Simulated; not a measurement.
A computed series for AlAs: point defects

The reference is an 8-atom supercell of AlAs in the zinc blende structure (space group F-43m, No. 216; a = 5.678 Å) at its relaxed geometry.

One neutral defect a cell, atoms relaxed at fixed cell.

Computed with r2SCAN/PAW, spin-orbit coupling left out.

```tsv
case	largest displacement of a host atom from its site in the perfect cell	pressure
perfect supercell	–	0.0 GPa
N on a As site	0.30 Å	-12.0 GPa
As interstitial (started 2.46 Å from the nearest host atom), symmetric start	0.13 Å	10.2 GPa
Sn on a As site	0.09 Å	5.7 GPa
H interstitial (started 2.32 Å from the nearest host atom)	0.18 Å	0.6 GPa
As interstitial (started 2.32 Å from the nearest host atom), symmetric start	0.30 Å	10.1 GPa
```

The magnetic state is the one reached from the starting moments; the real material's order can differ, and small cells can't hold many antiferromagnetic ones. The cell is small, so the values are those of an ordered compound at a high defect concentration; dilute-limit values will differ. The mesh was chosen for an insulator and is coarse for the gapless case. Defects with a symmetric start kept the site's symmetry and may sit on a saddle; the others started slightly shaken. Starting moments died away, wholly or in part, for N on a As site, Sn on a As site and As interstitial (started 2.32 Å from the nearest host atom); another magnetic solution may exist.
